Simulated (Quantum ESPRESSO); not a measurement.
Troubleshooting Quantum ESPRESSO: a failed run on GeSb2Te4 (R3m, 7 atoms in the cell). The aim is a self-consistent single point with DFT, PBEsol, plane waves, PSlibrary PAW (PBE) pseudopotentials.

The input file:

```fortran
&CONTROL
    calculation = 'scf'
    prefix = 'scf'
    outdir = './work'
    pseudo_dir = './'
    tprnfor = .true.
    tstress = .true.
/
&SYSTEM
    ibrav = 0
    nat = 7
    ntyp = 3
    ecutwfc = 40
    ecutrho = 240
    occupations = 'smearing'
    smearing = 'fermi-dirac'
    degauss = 0.0036749
    input_dft = 'scan'
/
&ELECTRONS
    conv_thr = 1.0d-10
    mixing_beta = 0.7
/
ATOMIC_SPECIES
Ge    72.6300  Ge.pbe-n-kjpaw_psl.1.0.0.UPF
Sb   121.7600  Sb.pbe-n-kjpaw_psl.1.0.0.UPF
Te   127.6000  Te.pbe-n-kjpaw_psl.1.0.0.UPF
CELL_PARAMETERS {angstrom}
   2.1547300472     1.2440339728    13.8970800000
  -2.1547300472     1.2440339728    13.8970800000
   0.0000000000    -2.4880679455    13.8970800000
ATOMIC_POSITIONS {crystal}
Ge    0.5704500000    0.5704500000    0.5704500000
Sb    0.4265200000    0.4265200000    0.4265200000
Sb    0.9979830000    0.9979830000    0.9979830000
Te    0.8697630000    0.8697630000    0.8697630000
Te    0.1341570000    0.1341570000    0.1341570000
Te    0.7113630000    0.7113630000    0.7113630000
Te    0.2897170000    0.2897170000    0.2897170000
K_POINTS {automatic}
4 4 4  1 1 1
```

Log, with long lists cut:

```
     file Sb.pbe-n-kjpaw_psl.1.0.0.UPF: wavefunction(s)  5S renormalized
     file Te.pbe-n-kjpaw_psl.1.0.0.UPF: wavefunction(s)  5S 5P renormalized

 %%%%%%%%%%%%%%%%%%%%%%%%%%%%%%%%%%%%%%%%%%%%%%%%%%%%%%%%%%%%%%%%%%%%%%%%%%%%%%
     Error in routine set_dft_from_name (2):
     libxc needed for this functional
 %%%%%%%%%%%%%%%%%%%%%%%%%%%%%%%%%%%%%%%%%%%%%%%%%%%%%%%%%%%%%%%%%%%%%%%%%%%%%%

     stopping ...
```

Read the log: what does the program object to, and what is the fix?

The fault is a functional that needs a library missing from this build. The functional is available through Libxc alone, and this build has none. To fix it, set the built-in PBEsol, which is the functional aimed at. A build with Libxc would lift this error, but would still ask for SCAN, a meta-GGA, which doesn't fit the aim or these PAW files. The program stopped before any SCF iteration.

The sound input it was made from differs as follows (other fixes are possible):
```diff
-    input_dft = 'scan'
+    input_dft = 'pbesol'
```

With that input, the run converged in 18 iterations: free energy E − TS -30921.8344 eV; top of the valence band (on the code's own zero) 5.69 eV; gap on the k-point mesh 0.46 eV; pressure -2.43 GPa; largest force (vector length) 0.247 eV/Å (DFT, PBEsol, plane waves, PSlibrary PAW (PBE) pseudopotentials).

On the sound input: the starting cell comes from a database of computed structures (which also holds hypothetical and non-ambient phases and stackings), without a prior relaxation at this level. Spin-orbit coupling is off. The shifted mesh does not hold Γ, so a gap read on it misses any band edge there.
